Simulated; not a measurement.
Converging the k-point mesh: the (001) slab of FeO (cut from a parent of space group no. 225; 8 atoms in the cell)

```yaml
crystal:
  lattice:
    - [3.05259, 0.00000, 0.00000]
    - [-3.05259, 3.05259, 0.00000]
    - [0.00000, 0.00000, 20.47551]
  atoms:
    - { symbol: Fe, position: [0.00000, 0.00000, 0.44729], spin: 4.0 }
    - { symbol: Fe, position: [0.00000, 0.50000, 0.34187], spin: 4.0 }
    - { symbol: Fe, position: [0.00000, 0.00000, 0.65813], spin: 4.0 }
    - { symbol: Fe, position: [0.00000, 0.50000, 0.55271], spin: 4.0 }
    - { symbol: O, position: [0.00000, 0.50000, 0.44729] }
    - { symbol: O, position: [0.00000, 0.00000, 0.34187] }
    - { symbol: O, position: [0.00000, 0.50000, 0.65813] }
    - { symbol: O, position: [0.00000, 0.00000, 0.55271] }
```
(The spins are starting values, not results.)

Computed with PBEsol, default PAW files made with PBE (plane waves).

Base settings: basis.ecutwfc = 420 eV; kpoints.mp_grid.grid = 5 5 1; hamiltonian.xc = pbesol; hamiltonian.pseudopotentials = {kind: paw} (the program's default PAW files); magnetization.spin_polarized = true; scf.occupations.method = fermi_dirac; scf.occupations.width = 0.01 eV.

Only quantities that move along the ladder and can be compared are tabulated.

These are the values that this program gave, and no reference: magnetic slabs can end in a higher state.

The count of work is k-points × plane waves × bands × iterations; it is no time. Core times come from one kind of shared machine, to one figure; runs under 30 s give none.

The starting cell has typed, rounded lattice constants, without a prior relaxation at this level. The slab is cut from that crystal, and its faces are unrelaxed. Its lattice was rescaled by up to half a per cent. The magnetic order is ferromagnetic, as reached from the typed start, whereas bulk FeO is an antiferromagnet; other orders were not searched systematically. In the base run, forces exceed 1 eV/Å. Without a gap this mesh is coarse (it stands for a supercell whose shortest in-plane vector is 15 Å).

Steps (kpoints.mp_grid.grid): 3 3 1; 4 4 1; 5 5 1; 6 6 1; 7 7 1; 8 8 1; 9 9 1; 11 11 1; 13 13 1; 15 15 1; 18 18 1; 21 21 1; 24 24 1; 28 28 1; 33 33 1; 39 39 1.

Q: What is the coarsest kpoints.mp_grid.grid that holds the free energy within 1 meV/atom of the last step, with all finer ones?

A: 7 7 1, at 0.056 of the last step's count of work; the step before is off by 2.0 meV/atom.

Q: What is the coarsest kpoints.mp_grid.grid that holds the forces within 0.01 eV/Å of the last step, with all finer ones?

A: 15 15 1, at 0.17 of the last step's count of work; the step before is off by 0.012 eV/Å.

Q: What is the coarsest kpoints.mp_grid.grid that holds the net moment within 0.01 μB/atom of the last step, with all finer ones?

A: 5 5 1, at 0.036 of the last step's count of work; the step before is off by 0.014 μB/atom.

```csv
kpoints.mp_grid.grid,free energy less the last step's (meV/atom),largest difference of a force vector from the last step's (eV/Å),net moment (μB/atom),count of work / last,core time / last (rough)
3 3 1,29.01,0.099,2.028,0.018,–
4 4 1,-0.29,0.085,2.016,0.033,–
5 5 1,-0.32,0.047,2.010,0.036,–
6 6 1,1.98,0.065,2.007,0.048,–
7 7 1,-0.80,0.041,2.005,0.056,–
8 8 1,0.10,0.032,2.004,0.077,–
9 9 1,-0.66,0.021,2.003,0.077,–
11 11 1,0.02,0.012,2.002,0.10,–
13 13 1,-0.14,0.012,2.001,0.12,–
15 15 1,0.01,0.003,2.001,0.17,–
18 18 1,0.08,0.006,2.002,0.26,0.2
21 21 1,0.01,0.005,2.003,0.31,0.3
24 24 1,0.01,0.006,2.002,0.47,0.3
28 28 1,-0.03,0.003,2.003,0.57,0.5
33 33 1,0.00,0.002,2.002,0.67,0.6
39 39 1,0.00,0.000,2.002,1.0,1
```

Keys are those of the program.
